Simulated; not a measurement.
# Alloy series in HfO2

Base system: HfO$_{2}$ in the fluorite structure (space group Fm-3m, No. 225; a = 5.0976 Å).

The other end (x = 1) is ZrO$_{2}$ in the fluorite structure (space group Fm-3m, No. 225): 11.16 Å³/atom, gap 3.32 eV; this end may not be an ambient phase.

Zr replaces a fraction x of Hf; each row is one arrangement (x, atoms in the cell, starting space group or random), with cell and atoms relaxed within the starting symmetry.

Levels (PAW): PBE (420 eV, spin-orbit coupling left out); PBEsol (420 eV, scalar-relativistic without spin-orbit coupling).

The base cell above is that of PBE; each level relaxes its own structures.

```tsv
case	band gap, PBE	band gap, PBEsol
x(Zr) = 0.25, 12 atoms, I4/mmm	3.45 eV	3.44 eV
x(Zr) = 0.333, 9 atoms, I4/mmm	3.48 eV	[?]
x(Zr) = 0.5, 12 atoms, I4_1/amd	3.46 eV	3.46 eV
x(Zr) = 0.667, 9 atoms, Immm	3.39 eV	[?]
```

**Question.** What belongs in the blanks?

**Answer.** 
- x(Zr) = 0.333, 9 atoms, I4/mmm, band gap, PBEsol: 3.48 eV
- x(Zr) = 0.667, 9 atoms, Immm, band gap, PBEsol: 3.39 eV

The two levels differ by at most about 0.02 eV. They put the cases in the same order.

Each cell is one ordered arrangement of few atoms, which overstates ordering effects compared with a random alloy. Spin-orbit coupling, missing from the scalar runs, can matter with Hf. No phonon test of stability was made. Cubic HfO2 and ZrO2 are unstable at low temperature against shifts of the oxygen atoms towards the tetragonal phase; the symmetry kept here holds these back, and the gaps are those of the undistorted fluorite-type cells. This is not the structure that HfO2 has at room temperature and ambient pressure. This is not the structure that ZrO2 has at room temperature and ambient pressure.
